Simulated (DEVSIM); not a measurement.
System: Ni/Ta2O5/p-InP capacitor, at 300 K.

Layer 1 from the left is Ta2O5, thickness (nm) 3.20. Layer 2 from the left is InP, thickness (nm) 3000, Na (cm⁻³) 2.1e16.

Metal gate on the left, work function 5.1 eV. Fixed charge at the semiconductor interface -1.6e11 cm⁻² (in units of +e); interface traps 1.9e11 cm⁻² eV⁻¹, uniform in energy, neutral level at 0.7 of the gap above the valence band.

The device is made up for the run: typed textbook-type constants, with dimensions and the other settings drawn at random. Values at 300 K.

Ta2O5: gap (eV) 4.4, affinity (eV) 3.3, permittivity 24. InP: gap (eV) 1.344, affinity (eV) 4.38, permittivity 12.5, Nc (cm⁻³) 5.7e17, Nv (cm⁻³) 1.1e19.

Model (solved in DEVSIM): 1D Poisson equation in equilibrium, Boltzmann statistics, complete ionisation; no quantum confinement or tunnelling. Metal contacts follow the ideal Schottky-Mott rule: no Fermi-level pinning, no interface dipoles.

**Question.** What does the simulation give for the minimum of the low-frequency capacitance, the flat-band voltage, the threshold voltage (band bending 2φF)?

**Answer.** minimum of the low-frequency capacitance 0.0747 μF/cm²; flat-band voltage -0.46 V; threshold voltage (band bending 2φF) 0.65 V.
